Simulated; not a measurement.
Band gap of SrScHO₂ (model structure, started from the SrVO2H type, P4/mmm, No. 123, 5 atoms in the cell) at several levels of theory

No measured value is used here.

```tsv
level (code)	value (eV)
LDA	2.11
PBE+SOC	___
PBEsol+SOC	___
r²SCAN+SOC	2.89 (indirect)
dielectric-dependent PBEsol hybrid	3.94
HSE06+SOC	3.72 (indirect)
PBE0	4.44
```

Q: What belongs in the gaps?

A: 
- PBE+SOC, value (eV): 2.38 (indirect)
- PBEsol+SOC, value (eV): 2.22 (indirect)

Computed values are for a static lattice. Spin–orbit coupling is included only where a level's name says +SOC; with heavier elements it mostly lowers gaps and can invert bands.  The dielectric-dependent PBEsol hybrid took an exact-exchange fraction of 0.209 (1/ε∞ as computed). Values are at the PBEsol cell. Cutoffs and k meshes differ between the levels. The program's density-functional and Hartree–Fock values are scalar-relativistic unless marked +SOC, with PAW data made under PBE.

A model structure was made by putting elements into a prototype or built by hand; it is no filed structure, need not be a known phase, and can be a saddle point held by its symmetry.
